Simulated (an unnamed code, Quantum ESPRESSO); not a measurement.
An unnamed-code input for a self-consistent single point of ScIn3 (Pm-3m, 4 atoms in the cell) (DFT, PBEsol, plane waves, PAW files made with PBE):

Unnamed-code input:
```yaml
# ScIn3
crystal:
  lattice:
    - [4.495690, 0.000000, 0.000000]
    - [0.000000, 4.495690, 0.000000]
    - [0.000000, 0.000000, 4.495690]
  atoms:
    - { symbol: Sc, position: [0.000000, 0.000000, 0.000000] }
    - { symbol: In, position: [0.000000, 0.500000, 0.500000] }
    - { symbol: In, position: [0.500000, 0.000000, 0.500000] }
    - { symbol: In, position: [0.500000, 0.500000, 0.000000] }
kpoints:
  mp_grid: { grid: [6, 6, 6] }
hamiltonian:
  xc: pbesol
  pseudopotentials: { paw: { folder: ./paw }, kind: paw }
scf:
  occupations: { method: fermi_dirac, width: 0.0073 Ry }
output:
  forces: true
  eigenvalues: true
  stress: true
```

Task: Translate this input to Quantum ESPRESSO.

Result: One input that does it (others would too):

```fortran
&CONTROL
    calculation = 'scf',
    outdir = './work',
    pseudo_dir = './',
    verbosity = 'high',
    tprnfor = .true.,
    tstress = .true.,
/
&SYSTEM
    ibrav = 0,
    nat = 4,
    ntyp = 2,
    ecutwfc = 80,
    occupations = 'smearing',
    smearing = 'fd',
    degauss = 0.0073499,
/
&ELECTRONS
    conv_thr = 1.0e-11,
    mixing_beta = 0.7,
/
ATOMIC_SPECIES
Sc    44.9559  Sc.upf
In   114.8180  In.upf
CELL_PARAMETERS {angstrom}
   4.4956900000     0.0000000000     0.0000000000
   0.0000000000     4.4956900000     0.0000000000
   0.0000000000     0.0000000000     4.4956900000
ATOMIC_POSITIONS {alat}
Sc    0.0000000000    0.0000000000    0.0000000000
In    0.0000000000    0.5000000000    0.5000000000
In    0.5000000000    0.0000000000    0.5000000000
In    0.5000000000    0.5000000000    0.0000000000
K_POINTS {automatic}
6 6 6  0 0 0
```

Basis settings and potentials, where a program has them, do not carry over. This input uses DFT, PBEsol, plane waves, PseudoDojo standard norm-conserving (PBESOL) pseudopotentials. The width in Ry is rounded to four decimals. Both were run: pressure -1.72 GPa in the unnamed code and -1.63 in Quantum ESPRESSO. The unnamed code's pressure is the one without its finite-basis correction.

On Quantum ESPRESSO: the starting cell comes from a database of computed structures (which also holds hypothetical and non-ambient phases and stackings), without a prior relaxation at this level.

On the unnamed code: the starting cell comes from a database of computed structures (which also holds hypothetical and non-ambient phases and stackings), without a prior relaxation at this level.
